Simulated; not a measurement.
Consider the following.

```
BeS
1.0
    3.61437     0.00000     0.00000
    1.80719     3.13014     0.00000
    1.80719    -1.04338     2.76736
S Be
1 1
Direct
  0.50352   0.74824   0.24472
  0.99648   0.00176   0.00528
```

No spin polarisation.

All numbers come from PBE/PAW, no SOC. k-mesh 12×12×12 (Γ-centred); smearing 0.05 eV (Fermi–Dirac).

### Question
Predict the space group, smallest direct gap, band gap and valence-band top at Γ.

### Answer
- Space group: R3m (No. 160)
- Smallest direct gap: 4.63 eV
- Band gap: 3.04 eV
- Valence-band top at Γ (three highest levels, from the VBM): 0.00, -0.30, -0.30 eV

The cells carry an imposed strain or load. No phonon test of stability was made. The cell was made from BeS in the zinc blende structure (space group F-43m, No. 216) by this change: biaxial strain +4.83 %, plane normal [111], relaxed out of plane.
